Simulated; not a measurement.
Base system: HfC in the rock salt structure (space group Fm-3m, No. 225; a = 4.607 Å; relaxed with 0.1 eV smearing). Axes: x, y, z lie along the cube axes.

Computed with plane-wave PAW DFT at the PBEsol level (unnamed code 420 eV), no spin-orbit coupling.

For the base:

The shortest interatomic distance is 2.304 Å. The band gap comes out as zero.

One thing is altered: uniaxial strain ε_zz = −1.50 %, all other strain components held at zero; the atoms relax in the strained cell.

**Question.** What does the calculation give for the energy relative to the base after the change?

**Answer.** The energy goes up by 4.9 meV/atom.

**Question.** How does this affect the stress?

**Answer.** The stress (xx, yy, zz, yz, xz, xy; compression positive) comes out as (1.6, 1.6, 8.8, 0.0, 0.0, 0.0) GPa.

**Question.** What does the calculation give for the band gap after the change?

**Answer.** The band gap remains zero.

Whether these cells are dynamically stable was not tested. All final runs are without spin polarisation.
